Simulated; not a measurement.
**Amorphous Hf18O35F**

Preparation: random packing, a CHGNet melt and quench, and a DFT relaxation. O and F atoms were pushed apart under 1.9 Å during the dynamics, to hinder bonds among them. The hot cell started wider than the set density and was brought back towards it in steps. It is the lowest in DFT energy of 2 quenches. It is a model cell: composition and starting density were chosen by hand, and all elements were melted together. No dispersion term was used.

Methods: PBE, scalar-relativistic without spin-orbit coupling; r2SCAN, scalar-relativistic without spin-orbit coupling; HSE06, scalar-relativistic without spin-orbit coupling. Geometry, pressure, stress and energy are those of the PBE run. Its sampling: a 2×2×2 Γ-centred mesh; Fermi-Dirac width 0.02 eV; collinear spin, started from a total moment of 1 μB (at the end a net moment of 1.0 μB). Other functionals are single points at the zone centre (r2SCAN at 500 eV; exact exchange cut at the cell's faces), free to take moments where seeds were set. The usual formal charges leave 1 electrons over, so the level spacing at the Fermi energy parts defect or band states and needn't be the band gap. In the spin-polarised cell the level spacing at the Fermi energy can part levels of unlike spin.

```json
{
 "number_of_atoms_in_the_cell": "54",
 "Density (held, not predicted)": "9.00 g/cm³",
 "volume_per_atom": "87.4 bohr³",
 "Pressure on a 2×2×2 Γ-centred mesh": "-0.33 GPa",
 "Largest force and stress component on that mesh (the relaxation ran on the zone centre alone)": "0.19 eV/Å and 2.1 GPa",
 "Energy relative to HfO2 (P2_1/c) + F2 gas + hcp Hf (no hafnium fluoride was among the reference phases; F2 and Hf would react to HfF4, so the energy above the stable phases is higher)": "0.144 eV/atom",
 "Level spacing at the Fermi energy on a 2×2×2 Γ-centred mesh (PBE)": "0.53 eV",
 "Level spacing at the Fermi energy at the zone centre (PBE)": "0.64 eV",
 "Level spacing at the Fermi energy at the zone centre (r2SCAN)": "0.94 eV",
 "Level spacing at the Fermi energy at the zone centre (HSE06)": "1.47 eV",
 "net_moment": "1.00 μB"
}
```

Cut-offs for bonds: Hf-Hf 3.34 Å, Hf-O 2.84 Å, Hf-F 2.55 Å, O-O 1.58 Å, O-F 1.48 Å, F-F 1.37 Å. Two cations that share two anions don't count as bonded, nor two that share one unless they lie closer than Hf-Hf 3.25 Å.

The mean coordination of Hf by anions is 6.33 (1 with 5, 10 with 6, 7 with 7). The mean coordination of O comes out as 3.20 (1 with 2, 26 with 3, 8 with 4) and the mean coordination of F comes out as 2.00 (1 with 2). The mean Hf-O bond is 2.164 Å (spread 0.159 Å, 112 counted) and the mean Hf-F bond is 2.119 Å (spread 0.015 Å, 2 counted).

Its density started from a set value of 9.00 g/cm³. The simulated quench (nominally 450 K/ps over its main leg) is rapid and tends to freeze in more defects than a deposited or slowly cooled glass has. One small periodic cell is one sample of the glass; other quenches scatter about these values. The volume was held where the preparation left it, at a PBE pressure of -0.3 GPa (tension). Stress components on the final sampling reach 2.1 GPa. On a 2×2×2 Γ-centred mesh force components of up to 0.19 eV/Å stay, since the relaxation ran on the zone centre alone.
